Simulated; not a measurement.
One structure in several materials: (0001) film, 1 layers, bare

The numbers are results of PBE (plane waves to 420 eV, PAW), not measurements.

Model cells with vacuum, each cut from its own PBE crystal and run as a single point, without relaxation; in-plane lattice of the crystal, one atom per cell. Spin was allowed only where a name says so, from one ferromagnetic starting moment each; other magnetic states, which may lie lower, were not compared.

No spin-orbit coupling.

```csv
material,work function (eV)
"Y (hcp), spin-polarised, net moment 1.2 μB",3.61
Zn (hcp),4.06
"Os (hcp), spin-polarised, net moment 0.9 μB",5.81
"Ru (hcp), spin-polarised, net moment 1.9 μB",5.29
"Ti (hcp), spin-polarised, net moment 2.1 μB",4.08
"Co (hcp), spin-polarised, net moment 2.0 μB",4.99
"Zr (hcp), spin-polarised, net moment 0.0 μB",(withheld)
"Re (hcp), spin-polarised, net moment 0.9 μB",5.64
"Hf (hcp), spin-polarised, net moment 1.6 μB",(withheld)
```

Task: Some entries are withheld; supply them.

Result: 
- Zr (hcp), spin-polarised, net moment 0.0 μB, work function (eV): 3.93
- Hf (hcp), spin-polarised, net moment 1.6 μB, work function (eV): 4.21
